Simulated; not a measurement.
Start of a relaxation of (PbZrO3)1/(SrSnO3)4 cubic perovskite (001) superlattice on KTaO3 (PbZrO3 and SrSnO3 held in this type, which need not be the stable form; untilted, as the cell's symmetry holds it, where a distortion can lie lower):

```yaml
crystal:
  lattice:
    - [4.02460, 0.00000, 0.00000]
    - [0.00000, 4.02460, 0.00000]
    - [0.00000, 0.00000, 20.95486]
  atoms:
    - { symbol: Pb, position: [0.00000, 0.00000, 0.00000] }
    - { symbol: O, position: [0.50000, 0.50000, 0.00000] }
    - { symbol: Zr, position: [0.50000, 0.50000, 0.10292] }
    - { symbol: O, position: [0.50000, 0.00000, 0.10292] }
    - { symbol: O, position: [0.00000, 0.50000, 0.10292] }
    - { symbol: Sr, position: [0.00000, 0.00000, 0.20401] }
    - { symbol: O, position: [0.50000, 0.50000, 0.20401] }
    - { symbol: Sn, position: [0.50000, 0.50000, 0.30328] }
    - { symbol: O, position: [0.50000, 0.00000, 0.30328] }
    - { symbol: O, position: [0.00000, 0.50000, 0.30328] }
    - { symbol: Sr, position: [0.00000, 0.00000, 0.40255] }
    - { symbol: O, position: [0.50000, 0.50000, 0.40255] }
    - { symbol: Sn, position: [0.50000, 0.50000, 0.50182] }
    - { symbol: O, position: [0.50000, 0.00000, 0.50182] }
    - { symbol: O, position: [0.00000, 0.50000, 0.50182] }
    - { symbol: Sr, position: [0.00000, 0.00000, 0.60109] }
    - { symbol: O, position: [0.50000, 0.50000, 0.60109] }
    - { symbol: Sn, position: [0.50000, 0.50000, 0.70036] }
    - { symbol: O, position: [0.50000, 0.00000, 0.70036] }
    - { symbol: O, position: [0.00000, 0.50000, 0.70036] }
    - { symbol: Sr, position: [0.00000, 0.00000, 0.79964] }
    - { symbol: O, position: [0.50000, 0.50000, 0.79964] }
    - { symbol: Sn, position: [0.50000, 0.50000, 0.89891] }
    - { symbol: O, position: [0.50000, 0.00000, 0.89891] }
    - { symbol: O, position: [0.00000, 0.50000, 0.89891] }
```

These are PBE (plane waves to 420 eV, PAW) values and carry that method's errors. Scalar-relativistic, without spin–orbit coupling. Its k-point mesh 6×6×1, Fermi–Dirac width 0.01 eV.

Held fixed: cell quantities a, b, angles; free forces relaxed under 0.02 eV/Å.

Problem. What does it relax into, and how much energy is released?

Solution. The energy falls by 0.093 eV, and the end has space group P4mm, which the start had and the run cannot lower.

```yaml
crystal:
  lattice:
    - [4.02460, 0.00000, 0.00000]
    - [0.00000, 4.02460, 0.00000]
    - [0.00000, 0.00000, 21.07404]
  atoms:
    - { symbol: Pb, position: [0.00000, 0.00000, 0.99039] }
    - { symbol: O, position: [0.50000, 0.50000, 0.99894] }
    - { symbol: Zr, position: [0.50000, 0.50000, 0.09884] }
    - { symbol: O, position: [0.50000, 0.00000, 0.10974] }
    - { symbol: O, position: [0.00000, 0.50000, 0.10974] }
    - { symbol: Sr, position: [0.00000, 0.00000, 0.19566] }
    - { symbol: O, position: [0.50000, 0.50000, 0.20380] }
    - { symbol: Sn, position: [0.50000, 0.50000, 0.30023] }
    - { symbol: O, position: [0.50000, 0.00000, 0.30785] }
    - { symbol: O, position: [0.00000, 0.50000, 0.30785] }
    - { symbol: Sr, position: [0.00000, 0.00000, 0.39350] }
    - { symbol: O, position: [0.50000, 0.50000, 0.40268] }
    - { symbol: Sn, position: [0.50000, 0.50000, 0.49940] }
    - { symbol: O, position: [0.50000, 0.00000, 0.50721] }
    - { symbol: O, position: [0.00000, 0.50000, 0.50721] }
    - { symbol: Sr, position: [0.00000, 0.00000, 0.59260] }
    - { symbol: O, position: [0.50000, 0.50000, 0.60182] }
    - { symbol: Sn, position: [0.50000, 0.50000, 0.69855] }
    - { symbol: O, position: [0.50000, 0.00000, 0.70626] }
    - { symbol: O, position: [0.00000, 0.50000, 0.70626] }
    - { symbol: Sr, position: [0.00000, 0.00000, 0.79137] }
    - { symbol: O, position: [0.50000, 0.50000, 0.80100] }
    - { symbol: Sn, position: [0.50000, 0.50000, 0.89797] }
    - { symbol: O, position: [0.50000, 0.00000, 0.90380] }
    - { symbol: O, position: [0.00000, 0.50000, 0.90380] }
```
